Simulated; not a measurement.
Step 1 of the relaxation of B on the Si site in 4H silicon carbide, charge −1: positions (Å) and forces (eV/Å). Calculation: PBE, PAW (plane waves to 420 eV). 2×2×2 shifted k-points, no spin polarisation. The relaxation began from host sites, with small random moves. Other starts of this defect can end lower.

```
96
Lattice="9.2823 0.0000 0.0000 0.0000 10.7182 0.0000 0.0000 0.0000 10.1293" Properties=species:S:1:pos:R:3:forces:R:3 pbc="T T T"
Si     0.0330    -0.0285     5.0219   -1.2046    1.1270    0.4002
Si     0.0228    -0.0547    10.1373   -0.1059    2.2343   -0.0906
B      0.0315     1.7400     2.5101   -0.3046    0.6279   -0.1796
Si     0.0068     3.5723     7.6019   -0.2973   -0.3709    0.0524
Si     1.5435     0.8868     7.6012    0.1522    0.2457   -0.1402
Si     1.5057     2.7228     5.0582    0.1825   -1.0087   -0.3897
Si     1.5569     2.6981    10.1840   -0.5125   -0.5045   -1.0993
Si     1.4980     4.4996     2.5231    1.0197   -1.7316   -0.1037
C      0.0040     0.0547     1.8729    0.1583    0.4586    1.2079
C     -0.0080    -0.0017     6.9580    0.2178   -0.0718   -0.0901
C     -0.0423     1.8153     4.4048    1.6050   -1.5166   -1.5935
C     -0.0454     3.5336     9.5013    1.7011    1.4441   -0.2359
C      1.5935     0.9295     9.4896   -0.7576   -0.7725    0.2256
C      1.5410     2.6225     1.8798   -1.8396    0.7728    1.5318
C      1.5435     2.6869     6.9580    0.0358    0.1293    0.0576
C      1.5071     4.5074     4.4192    0.8491   -0.2643    0.1979
Si    -0.0031     5.3667     5.0669   -0.6898   -0.1248   -0.2468
Si    -0.0035     5.3674    10.1272    0.0834   -0.6557   -0.5092
Si     0.0071     7.1432     2.5264   -0.1728   -0.2636    0.0536
Si    -0.0045     8.9337     7.5885    0.1057    0.1948   -0.0363
Si     1.5466     6.2433     7.5955   -0.0110    0.2926   -0.0895
Si     1.5550     8.0345     5.0636   -0.3072   -0.3122    0.2324
Si     1.5409     8.0340    10.1232    0.2621    0.1088    0.0160
Si     1.5358     9.8050     2.4760   -0.1541    0.9888    0.9773
C      0.0295     5.3379     1.8495   -1.3453    0.9384    0.6627
C     -0.0039     5.3526     6.9667    0.0202    0.1215    0.0012
C      0.0006     7.1428     4.4446   -0.0323    0.0487   -0.2026
C      0.0043     8.9370     9.4946   -0.0185   -0.7376   -0.0893
C      1.5477     6.2594     9.4951   -0.0460   -0.1942   -0.0359
C      1.5557     8.0381     1.8996   -0.2743   -0.4225   -0.3743
C      1.5406     8.0447     6.9637    0.1133   -0.3773    0.0189
C      1.5288     9.7795     4.4706    0.9347    0.6381   -1.3750
Si     3.0936    -0.0037     5.0549   -0.3074   -0.1216    0.3004
Si     3.1024    -0.0030    10.1293   -0.1474    0.2543   -0.4721
Si     3.0441     1.8064     2.5048    0.9178   -0.9467    0.8624
Si     3.1006     3.5778     7.5924   -0.2917   -0.2436    0.0438
Si     4.6489     0.8944     7.6005   -0.3068   -0.0968   -0.0311
Si     4.6489     2.6801     5.0677   -0.5238   -0.0112    0.0384
Si     4.6464     2.6729    10.1249   -0.1428    0.1273    0.2162
Si     4.6324     4.4645     2.5299    0.0383   -0.2310   -0.0301
C      3.1045    -0.0381     1.8521   -0.3030    0.5859    1.1258
C      3.0969    -0.0048     6.9548    0.0240   -0.0078    0.0952
C      3.1089     1.7714     4.4922   -0.8821    0.6730   -1.2523
C      3.0923     3.5761     9.4925    0.0608    0.2720    0.2324
C      4.6324     0.8913     9.5021    0.2914    0.0065   -0.2341
C      4.6369     2.6725     1.9010   -0.1112    0.3256   -0.1283
C      4.6334     2.6771     6.9580    0.3789    0.1441    0.1930
C      4.6458     4.4583     4.4369   -0.3861    0.2444   -0.0080
Si     3.0895     5.3660     5.0596   -0.0369   -0.1420   -0.1885
Si     3.0905     5.3652    10.1334    0.2164   -0.1934   -0.1020
Si     3.0896     7.1399     2.5259    0.3450    0.2103    0.1208
Si     3.0887     8.9333     7.5889    0.1219    0.1013    0.1318
Si     4.6361     6.2583     7.5916    0.1718   -0.0088    0.1124
Si     4.6423     8.0455     5.0574   -0.0007   -0.0198    0.0636
Si     4.6389     8.0419    10.1197    0.0416    0.0482    0.1463
Si     4.6360     9.8242     2.5387    0.1644    0.1132   -0.3396
C      3.0941     5.3655     1.9035   -0.2609   -0.0513   -0.0569
C      3.1000     5.3628     6.9561   -0.1597   -0.0034    0.0155
C      3.0934     7.1532     4.4406    0.1374   -0.1457   -0.1821
C      3.0897     8.9391     9.5037    0.0007   -0.3352   -0.2658
C      4.6496     6.2544     9.5028   -0.2153    0.0986   -0.1090
C      4.6474     8.0404     1.8910   -0.2166   -0.2014    0.1397
C      4.6483     8.0394     6.9565   -0.1263    0.0281    0.0654
C      4.6350     9.8253     4.4426    0.0967   -0.0216   -0.1772
Si     6.1875     0.0087     5.0654    0.0132   -0.1524   -0.2065
Si     6.1818     0.0005    10.1215    0.2115    0.4148   -0.1178
Si     6.2156     1.8382     2.5442    0.1166   -0.9516   -1.0848
Si     6.1899     3.5759     7.6043   -0.0386   -0.2179   -0.0934
Si     7.7399     0.8947     7.6036   -0.0055    0.1719    0.5178
Si     7.7588     2.6357     5.0297   -1.0493    0.9768    0.1699
Si     7.7692     2.7168    10.1603   -1.1316   -1.2936    0.1266
Si     7.6982     4.4320     2.4986    1.3552    0.0744    0.1933
C      6.1564    -0.0084     1.8470    0.4162    0.4395    1.2759
C      6.1896    -0.0079     6.9659   -0.0044    0.3259   -0.0563
C      6.1352     1.7968     4.4099    1.2118   -0.4003    0.6279
C      6.1808     3.5717     9.5058    0.2695    0.2281   -0.0201
C      7.7372     0.9120     9.5576    0.2206   -0.4771   -1.1042
C      7.7937     2.6829     1.8842    0.4662   -1.0252    0.9830
C      7.7305     2.6852     6.9567    0.0713   -0.1042   -0.2164
C      7.7424     4.4542     4.3776   -0.3273    0.2562    1.1401
Si     6.1792     5.3599     5.0636    0.5367   -0.2627   -0.3747
Si     6.1920     5.3647    10.1338   -0.2056   -0.3092   -0.0257
Si     6.1803     7.1462     2.5356    0.1976   -0.0301   -0.1525
Si     6.1939     8.9387     7.5949   -0.0314   -0.1831    0.1145
Si     7.7317     6.2447     7.5993   -0.0185    0.1565   -0.0066
Si     7.7268     8.0369     5.0605    0.1339   -0.3698    0.1424
Si     7.7424     8.0439    10.1294   -0.2531   -0.0946    0.0872
Si     7.7395     9.8464     2.4755   -0.0506    0.3014    0.8828
C      6.1910     5.3525     1.9026   -0.3968    0.3178   -0.2479
C      6.1799     5.3590     6.9583    0.1121    0.0624    0.0711
C      6.1829     7.1489     4.4295   -0.0784   -0.1763    0.1905
C      6.1882     8.9388     9.5064    0.0667   -0.2193   -0.3098
C      7.7336     6.2488     9.5088    0.0432    0.2476   -0.1742
C      7.7351     8.0417     1.9057    0.1325   -0.2042   -0.3455
C      7.7426     8.0396     6.9669   -0.2229   -0.2615   -0.0242
C      7.7161     9.7754     4.4638    0.2828    1.2656   -1.0419
```

The cell's energy here lies 1.50 eV above the relaxed end, reached after 4 steps.
